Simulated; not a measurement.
The parent structure is HgSe in the zinc blende structure (space group F-43m, No. 216; a = 6.133 Å). Axes: x, y, z lie along the cube axes.

Structures relaxed with Kohn–Sham DFT with the PBEsol functional, run with PAW and 420 eV plane waves, spin-orbit coupling left out.

Base:

Simulated powder pattern, Cu Kα1, λ = 1.54056 Å (kinematic, ideal powder, no thermal factors, no anomalous dispersion; the 14 strongest lines at most, above 2 %, up to 2θ = 90°):

```json
[
 {"2θ (°)": "25.13", "I/Imax (%)": "100", "hkl": "(111)"},
 {"2θ (°)": "29.10", "I/Imax (%)": "16", "hkl": "(200)"},
 {"2θ (°)": "41.62", "I/Imax (%)": "68", "hkl": "(220)"},
 {"2θ (°)": "49.24", "I/Imax (%)": "50", "hkl": "(311)"},
 {"2θ (°)": "51.58", "I/Imax (%)": "4.7", "hkl": "(222)"},
 {"2θ (°)": "60.32", "I/Imax (%)": "11", "hkl": "(400)"},
 {"2θ (°)": "66.39", "I/Imax (%)": "21", "hkl": "(331)"},
 {"2θ (°)": "68.35", "I/Imax (%)": "6.3", "hkl": "(420)"},
 {"2θ (°)": "75.95", "I/Imax (%)": "24", "hkl": "(422)"},
 {"2θ (°)": "81.48", "I/Imax (%)": "16", "hkl": "(333)"}
]
```

The change: the cell is compressed by 1.00 % along z with no lateral relaxation; the atoms relax in the strained cell.

**Question.** How do the reflections move or split?

**Answer.** 
Simulated powder pattern, Cu Kα1, λ = 1.54056 Å (kinematic, ideal powder, no thermal factors, no anomalous dispersion; the 14 strongest lines at most, above 2 %, up to 2θ = 90°):

| 2θ (°) | d (Å) | I/Imax (%) | hkl |
|---|---|---|---|
| 25.22 | 3.529 | 100 | (111) |
| 29.10 | 3.066 | 11 | (200) |
| 29.40 | 3.036 | 5.3 | (020) |
| 41.62 | 2.168 | 23 | (202) |
| 41.84 | 2.157 | 45 | (220) |
| 49.28 | 1.847 | 33 | (311) |
| 49.67 | 1.834 | 16 | (131) |
| 51.77 | 1.764 | 4.7 | (222) |
| 60.32 | 1.533 | 7.7 | (400) |
| 66.43 | 1.406 | 6.9 | (313) |
| 66.75 | 1.400 | 14 | (331) |
| 76.10 | 1.250 | 16 | (422) |
| 76.55 | 1.243 | 7.8 | (242) |
| 81.52 | 1.180 | 8.1 | (511) |

The indices refer to the base's conventional cell; one index is shown for lines that coincide. The space group is now I-4m2 (No. 119).

Whether these cells are dynamically stable was not tested. All final runs are without spin polarisation.
